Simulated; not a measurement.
System: interstitial Cu in BeS (F-43m) (charge state +1). All values below come from PBE, PAW (plane waves to 420 eV).

Settings: 64 host sites, the relaxed PBE lattice, a 2×2×2 k-point mesh shifted by half a step, smearing 0.01 eV, spin-restricted, no image-charge correction. No zero-point or tunnelling terms. The charge state is imposed; whether it is stable for some Fermi level was not computed. Sites that were not tried may lie lower.

Relaxed starting cell (atoms counted from 1):

```
CELL_PARAMETERS angstrom
      9.75207     0.00000     0.00000
      0.00000     9.75207     0.00000
      0.00000     0.00000     9.75207
ATOMIC_POSITIONS crystal
  Be 0.99967 0.99977 0.99936
  Be 0.99860 0.99864 0.49938
  Be 0.99861 0.49986 0.99829
  Be 0.99827 0.50237 0.50202
  Be 0.49960 0.99865 0.99832
  Be 0.50219 0.99830 0.50197
  Be 0.50216 0.50229 0.99811
  Be 0.50824 0.50825 0.50807
  S  0.12465 0.12476 0.12443
  S  0.12158 0.12156 0.62828
  S  0.12155 0.62864 0.12129
  S  0.12474 0.62561 0.62524
  S  0.62873 0.12153 0.12123
  S  0.62548 0.12477 0.62524
  S  0.62553 0.62557 0.12445
  S  0.62861 0.62868 0.62831
  Be 0.99824 0.24808 0.24771
  Be 0.99865 0.25063 0.75125
  Be 0.99864 0.75161 0.25008
  Be 0.99976 0.75059 0.75021
  Be 0.50853 0.24186 0.24163
  Be 0.50224 0.24812 0.75168
  Be 0.50221 0.75202 0.24775
  Be 0.49975 0.75160 0.75135
  S  0.12130 0.37516 0.37492
  S  0.12466 0.37515 0.87480
  S  0.12462 0.87510 0.37479
  S  0.12488 0.87519 0.87484
  S  0.62893 0.37512 0.37483
  S  0.62550 0.37520 0.87487
  S  0.62556 0.87517 0.37483
  S  0.62532 0.87514 0.87482
  Be 0.24792 0.99822 0.24767
  Be 0.25049 0.99861 0.75131
  Be 0.24188 0.50832 0.24179
  Be 0.24802 0.50222 0.75160
  Be 0.75161 0.99857 0.25017
  Be 0.75048 0.99974 0.75022
  Be 0.75195 0.50226 0.24774
  Be 0.75153 0.49979 0.75136
  S  0.37515 0.12122 0.37474
  S  0.37510 0.12471 0.87481
  S  0.37513 0.62892 0.37483
  S  0.37510 0.62556 0.87484
  S  0.87510 0.12473 0.37480
  S  0.87510 0.12499 0.87476
  S  0.87513 0.62562 0.37481
  S  0.87513 0.62540 0.87479
  Be 0.24796 0.24798 0.99795
  Be 0.24192 0.24185 0.50797
  Be 0.25052 0.75158 0.99835
  Be 0.24809 0.75195 0.50186
  Be 0.75161 0.25056 0.99832
  Be 0.75195 0.24803 0.50199
  Be 0.75048 0.75051 0.99943
  Be 0.75157 0.75161 0.49941
  S  0.37512 0.37514 0.12104
  S  0.37505 0.37509 0.62860
  S  0.37510 0.87512 0.12435
  S  0.37512 0.87512 0.62530
  S  0.87511 0.37518 0.12438
  S  0.87507 0.37521 0.62527
  S  0.87511 0.87514 0.12455
  S  0.87509 0.87517 0.62499
  Cu 0.37522 0.37478 0.37450
```
Cell charge +1.

End state 1 differs by these moves (Å; atoms that move under 0.08 Å are left out):

| atom | element | Δx | Δy | Δz |
|---|---|---|---|---|
| 8 | Be | 0.00 | -0.08 | -0.08 |
| 12 | S | -0.06 | 0.06 | 0.06 |
| 17 | Be | -0.05 | -0.05 | -0.06 |
| 20 | Be | -0.07 | 0.07 | 0.07 |
| 21 | Be | -0.08 | 0.08 | 0.07 |
| 22 | Be | 0.05 | -0.06 | 0.05 |
| 23 | Be | 0.05 | 0.05 | -0.06 |
| 25 | S | -0.03 | -0.07 | -0.07 |
| 35 | Be | 0.08 | -0.08 | 0.00 |
| 43 | S | 0.07 | 0.03 | -0.07 |
| 50 | Be | 0.08 | 0.00 | -0.08 |
| 58 | S | 0.07 | -0.06 | 0.03 |
| 65 | Cu | -1.22 | 1.22 | 1.22 |

Task: What forward and backward barriers to end state 1 does PBE, PAW give?

Result: forward 0.28 eV, backward 0.30 eV; at the saddle point atom 65 has neighbours 2 Be at 2.22, Be at 2.23; 3 S at 2.16 Å. The check of the saddle point's order was inconclusive, and it lies on a symmetry element of the cell, where a band can be held.

End state 2 differs by these moves (Å; atoms that move under 0.08 Å are left out):

```tsv
atom	element	Δx	Δy	Δz
1	Be	-0.07	-0.07	-0.07
4	Be	-0.05	0.05	0.05
6	Be	0.06	-0.05	0.05
7	Be	0.06	0.06	-0.06
8	Be	-0.07	-0.07	-0.07
9	S	-0.06	-0.06	-0.06
21	Be	0.00	0.08	0.08
25	S	-0.03	0.07	0.06
35	Be	0.08	0.00	0.08
41	S	0.07	-0.02	0.07
50	Be	0.08	0.08	0.00
57	S	0.07	0.07	-0.03
65	Cu	-1.22	-1.21	-1.22
```

Task: Estimate the forward and backward barriers to end state 2 that PBE, PAW returns for this input.

Result: forward 0.28 eV, backward 0.30 eV; at the saddle point atom 65 has neighbours 3 Be at 2.23; 3 S at 2.16 Å. The check of the saddle point's order was inconclusive, and it lies on a symmetry element of the cell, where a band can be held.
